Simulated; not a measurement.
Consider a (001) superlattice of 4 unit cells of SrZrO3 and 1 of BaHfO3 (both in the cubic perovskite type), in-plane lattice that of SrZrO3; the cell holds Sr4O15Zr4Ba1Hf1 (SrZrO3 held in this type, which need not be the stable form; untilted, as the cell's symmetry holds it, where a distortion can lie lower; ending in P4mm with a mean c/a of 1.00, so no longer cubic).

Method: PBE (plane waves to 420 eV, PAW). Scalar-relativistic, without spin–orbit coupling; PBE gaps are too small against experiment. Its k-point mesh 6×6×1, Fermi–Dirac width 0.01 eV.

Question: Predict its period and gap.

Answer: 
* **period**: 20.91 Å
* **in-plane lattice vector**: 4.172 Å
* **strain of bulk BaHfO3 held on this lattice, in plane and along the normal**: -0.81 %, then +0.42 %
* **PBE gap of the superlattice over the mesh and listed points off it**: 3.31 eV
